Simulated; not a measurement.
Energy of SnS2 in a hypothetical anatase-type structure (space group No. 141) less that of 1T (CdI2-type) SnS2, by level of theory

No measured value is used here.

```
level (code)         value (meV/atom)
-------------------  ----------------
PBE                        …
PBEsol                   213
PBE-D3(BJ)               226
```

### Question
What belongs in the gaps?

### Answer

- PBE, value (meV/atom): 204

Each level is taken at its own relaxed cell. The program's density-functional and Hartree–Fock values are scalar-relativistic unless marked +SOC, with PAW data made under PBE.
